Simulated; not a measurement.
# PBE against r2SCAN: Eu, 5 layers

The reference is Eu in the bcc (W type) structure (space group Im-3m, No. 229; a = 4.384 Å; ferromagnetic). Axes: x, y, z lie along the cube axes.

(Cell as relaxed with PBE.)

Levels (PAW): PBE (420 eV, no SOC); r2SCAN (500 eV, spin-orbit coupling left out).

Each level relaxes its own structure.

```
base                      PBE    r2SCAN
-------------------  --------  --------
volume per atom      42.13 Å³  43.98 Å³
lattice parameter a   4.384 Å   4.447 Å
band gap                 zero      zero
largest site moment   7.01 μB   7.32 μB
```

The change: a free-standing slab of 5 layers (5 atoms, 1 a layer) is cut normal to [110], with 15 Å of vacuum and the in-plane cell held at bulk.

| quantity | PBE | r2SCAN |
|---|---|---|
| magnetic state | ferromagnetic | [?] |
| shortest interatomic distance | 3.733 Å | [?] |
| largest site moment | 7.08 μB | [?] |
| excess energy per area of both faces (slab less bulk energy over the cell's area: twice a surface energy) (uncertain by up to 0.06 J/m²) | 1.02 J/m² | [?] |
| band gap | zero | [?] |

Problem. Given the PBE results, estimate those of r2SCAN.

Solution. 
- magnetic state, r2SCAN: ferromagnetic
- shortest interatomic distance, r2SCAN: 3.700 Å
- largest site moment, r2SCAN: 7.30 μB
- excess energy per area of both faces (slab less bulk energy over the cell's area: twice a surface energy) (uncertain by up to 0.06 J/m²), r2SCAN: 1.03 J/m²
- band gap, r2SCAN: zero

PBE's shortest interatomic distance lies 0.0323 Å above r2SCAN's (0.9 %); PBE's largest site moment lies 0.22 μB below r2SCAN's; the two agree on the magnetic state and band gap. Neither level is exact; r2SCAN is the comparison here, not a measurement.

Other magnetic orders, which the real material may have, were not ruled out. The state of the 4f shell was not checked for lower solutions. The excess energy carries the mismatch between the slab's and the bulk's meshes. Stability against distortions was not tested.
